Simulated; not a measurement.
# LiOsO3: P = 10 GPa

Start from LiOsO3 (space group R3c, No. 161; a = 5.030 Å, c = 13.219 Å (hexagonal axes)).

Now apply this change: a hydrostatic pressure of 10 GPa.

The values are results of PBEsol (PAW, spin-orbit coupling left out), not measurements. Γ-centred 11×11×11 mesh, Fermi–Dirac width 0.05 eV.

* **Lattice parameter a**: 492.8 pm (base 503.0 pm)
* **C/a ratio**: 2.650 (base 2.628)
* **Shortest interatomic distance**: 186.7 pm (base 192.6 pm)
* **Enthalpy H = E + PV relative to the base's energy**: +0.59 eV/atom
* **Band gap**: zero (base zero)

Final structure:

```
LiOsO3
1.0
    2.46379     1.42247     4.35194
   -2.46379     1.42247     4.35194
    0.00000    -2.84494     4.35194
Li Os O
2 2 6
Direct
  0.70956   0.70956   0.70956
  0.20956   0.20956   0.20956
  0.50092   0.50092   0.50092
  0.00092   0.00092   0.00092
  0.39154   0.11205   0.75810
  0.75810   0.39154   0.11205
  0.11205   0.75810   0.39154
  0.25810   0.61205   0.89154
  0.89154   0.25810   0.61205
  0.61205   0.89154   0.25810
```

Each relaxation kept the symmetry of its starting cell; stability was not tested. In one run the seeded moments were lost during the SCF. No Hubbard U is applied, and the spin state is the run's own (LiOsO3 without spin polarisation). The real material at ambient pressure is also a metal, known as a polar metal, with no magnetic order found.
